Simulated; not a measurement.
PbI2, thickness series

The parent structure is PbI2 in the CdI2 type structure (space group P-3m1, No. 164; a = 4.559 Å, c = 6.973 Å).

Free-standing slabs (3 atom(s) a layer) normal to the stacking axis with 15 Å of vacuum; in-plane cell relaxed.

Level of theory: PBE-D3(BJ) (PAW; 420 eV plane waves; no SOC), earlier PAW set.

Notes on the quantities. excess energy per area of both faces: slab less bulk energy over the cell's area: twice a surface energy; electron mass: in plane.

| variant | gap character | excess energy per area of both faces | shortest interatomic distance | band gap | electron mass |
|---|---|---|---|---|---|
| base | – | – | 3.240 Å | 2.19 eV | – |
| 1 layer | indirect, K–Γ (67 % along) → Γ | 0.20 J/m² | 3.246 Å | 2.59 eV | 0.27 mₑ (at Γ) |
| 2 layers | indirect, K–Γ (83 % along) → Γ | 0.21 J/m² | 3.242 Å | 2.45 eV | 0.25 mₑ (at Γ) |
| 3 layers | direct at Γ | 0.21 J/m² | 3.239 Å | 2.34 eV | 0.25 mₑ (at Γ) |
| 4 layers | direct at Γ | 0.21 J/m² | 3.239 Å | 2.28 eV | 0.25 mₑ (at Γ) |

Slab and bulk use different k-meshes, which limits the precision of the excess energy. Spin-orbit coupling, missing from the scalar runs, can matter with I and Pb. Masses are band curvatures over ±0.01 Å⁻¹ around the edge. No phonon test of stability was made.
